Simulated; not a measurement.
**BAs: response to strain**

Consider BAs in the zinc blende structure (space group F-43m, No. 216; a = 4.8093 Å).

Strains are applied to the cell and any free atomic positions relax.

Level of theory: PBE (PAW; 420 eV plane waves; no spin-orbit coupling).

```tsv
variant	electron mass	volume per atom	width of the top valence band
base	1.1 mₑ along k, 0.22 mₑ across (off the special points)	13.90 Å³	5.07 eV
isotropic strain −3.00 %	1.1 mₑ along k, 0.21 mₑ across (off the special points)	12.69 Å³	5.62 eV
isotropic strain −2.50 %	1.1 mₑ along k, 0.21 mₑ across (off the special points)	12.89 Å³	5.52 eV
isotropic strain −2.00 %	1.0 mₑ along k, 0.21 mₑ across (off the special points)	13.09 Å³	5.43 eV
isotropic strain −1.50 %	0.99 mₑ along k, 0.22 mₑ across (off the special points)	13.29 Å³	?
isotropic strain −1.00 %	0.99 mₑ along k, 0.22 mₑ across (off the special points)	13.49 Å³	5.24 eV
isotropic strain +0.50 %	1.1 mₑ along k, 0.22 mₑ across (off the special points)	14.11 Å³	4.98 eV
isotropic strain +1.50 %	1.1 mₑ along k, 0.22 mₑ across (off the special points)	14.54 Å³	4.82 eV
isotropic strain +2.00 %	1.3 mₑ along k, 0.22 mₑ across (off the special points)	14.76 Å³	4.74 eV
isotropic strain +3.00 %	1.1 mₑ along k, 0.22 mₑ across (off the special points)	15.19 Å³	4.58 eV
```

What belongs in the blanks?


- isotropic strain −1.50 %, width of the top valence band: 5.34 eV

The levels and masses belong to the bands next to the band gap. Masses are band curvatures over ±0.01 Å⁻¹ around the edge. Along k means along the line from Γ to the band edge. The uneven changes of the mass along k, such as the 1.3 mₑ at +2.00 %, are numerical scatter and not a response to strain. Stability against distortions was not tested.
